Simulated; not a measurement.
Start of a relaxation of (AlAs)3/(MgS)9 zinc blende (110) superlattice on AlAs (MgS held in this type, which need not be the stable form):

```yaml
crystal:
  lattice:
    - [4.05122, 0.00000, 0.00000]
    - [0.00000, 5.72716, 0.00000]
    - [0.00000, 0.00000, 24.14507]
  atoms:
    - { symbol: Al, position: [0.00000, 0.00000, 0.00000] }
    - { symbol: As, position: [0.50000, 0.25000, 0.00000] }
    - { symbol: Al, position: [0.50000, 0.50000, 0.08389] }
    - { symbol: As, position: [0.00000, 0.75000, 0.08389] }
    - { symbol: Al, position: [0.00000, 0.00000, 0.16779] }
    - { symbol: As, position: [0.50000, 0.25000, 0.16779] }
    - { symbol: Mg, position: [0.50000, 0.50000, 0.25131] }
    - { symbol: S, position: [0.00000, 0.75000, 0.25131] }
    - { symbol: Mg, position: [0.00000, 0.00000, 0.33445] }
    - { symbol: S, position: [0.50000, 0.25000, 0.33445] }
    - { symbol: Mg, position: [0.50000, 0.50000, 0.41760] }
    - { symbol: S, position: [0.00000, 0.75000, 0.41760] }
    - { symbol: Mg, position: [0.00000, 0.00000, 0.50075] }
    - { symbol: S, position: [0.50000, 0.25000, 0.50075] }
    - { symbol: Mg, position: [0.50000, 0.50000, 0.58389] }
    - { symbol: S, position: [0.00000, 0.75000, 0.58389] }
    - { symbol: Mg, position: [0.00000, 0.00000, 0.66704] }
    - { symbol: S, position: [0.50000, 0.25000, 0.66704] }
    - { symbol: Mg, position: [0.50000, 0.50000, 0.75019] }
    - { symbol: S, position: [0.00000, 0.75000, 0.75019] }
    - { symbol: Mg, position: [0.00000, 0.00000, 0.83333] }
    - { symbol: S, position: [0.50000, 0.25000, 0.83333] }
    - { symbol: Mg, position: [0.50000, 0.50000, 0.91648] }
    - { symbol: S, position: [0.00000, 0.75000, 0.91648] }
```

The numbers are results of PBE (plane waves to 420 eV, PAW), not measurements. No spin–orbit coupling. Its k-point mesh 6×4×1, Fermi–Dirac width 0.01 eV.

Held fixed: cell quantities a, b, angles; free forces relaxed under 0.02 eV/Å.

Question: What does it relax into, and how much energy is released?

Answer: The energy falls by 0.271 eV, and the end has space group Pmm2, which the start had and the run cannot lower.

```yaml
crystal:
  lattice:
    - [4.05122, 0.00000, 0.00000]
    - [0.00000, 5.72716, 0.00000]
    - [0.00000, 0.00000, 24.11345]
  atoms:
    - { symbol: Al, position: [0.00000, 0.96964, 0.00211] }
    - { symbol: As, position: [0.50000, 0.21214, 0.99919] }
    - { symbol: Al, position: [0.50000, 0.45043, 0.08389] }
    - { symbol: As, position: [0.00000, 0.70344, 0.08389] }
    - { symbol: Al, position: [0.00000, 0.96964, 0.16568] }
    - { symbol: As, position: [0.50000, 0.21214, 0.16860] }
    - { symbol: Mg, position: [0.50000, 0.50224, 0.25077] }
    - { symbol: S, position: [0.00000, 0.75762, 0.24978] }
    - { symbol: Mg, position: [0.00000, 0.01758, 0.33347] }
    - { symbol: S, position: [0.50000, 0.26308, 0.33587] }
    - { symbol: Mg, position: [0.50000, 0.51678, 0.41827] }
    - { symbol: S, position: [0.00000, 0.76476, 0.41684] }
    - { symbol: Mg, position: [0.00000, 0.01555, 0.50043] }
    - { symbol: S, position: [0.50000, 0.26367, 0.50099] }
    - { symbol: Mg, position: [0.50000, 0.51575, 0.58389] }
    - { symbol: S, position: [0.00000, 0.76425, 0.58389] }
    - { symbol: Mg, position: [0.00000, 0.01555, 0.66735] }
    - { symbol: S, position: [0.50000, 0.26367, 0.66680] }
    - { symbol: Mg, position: [0.50000, 0.51678, 0.74952] }
    - { symbol: S, position: [0.00000, 0.76476, 0.75095] }
    - { symbol: Mg, position: [0.00000, 0.01758, 0.83431] }
    - { symbol: S, position: [0.50000, 0.26308, 0.83192] }
    - { symbol: Mg, position: [0.50000, 0.50224, 0.91702] }
    - { symbol: S, position: [0.00000, 0.75762, 0.91801] }
```
